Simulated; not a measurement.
A computed series for LaRh3B2: pressure series

Take LaRh3B2 (space group P6/mmm, No. 191; a = 5.442 Å, c = 3.124 Å) as the base.

Cell and atoms are relaxed at each pressure.

The values are results of PBEsol, PAW, 420 eV (no SOC), not measurements.

| pressure (GPa) | volume per atom (Å³/atom) |
|---|---|
| 0 | 13.356 |
| 0.3 | 13.338 |
| 0.7 | ? |
| 1.5 | 13.265 |
| 3 | 13.178 |
| 5 | 13.066 |
| 7.5 | 12.932 |
| 10 | 12.805 |

Question: Fit the third-order Birch–Murnaghan form P(V) = (3B₀/2)[(V₀/V)^(7/3) − (V₀/V)^(5/3)]·[1 + (3/4)(B₀′ − 4)((V₀/V)^(2/3) − 1)] (squares taken in P) to the rows shown and predict the withheld row.

Answer: Least squares on the printed values gives V₀ = 13.356 Å³/atom, B₀ = 217 GPa, B₀′ = 4.2; this predicts 13.313 Å³/atom, and the run gives 13.313 Å³/atom, in agreement.

Load acts through the strain it causes; cell and atoms are relaxed under it. No phonon test of stability was made. Competing high-pressure phases were not computed. The final runs are not spin-polarised.
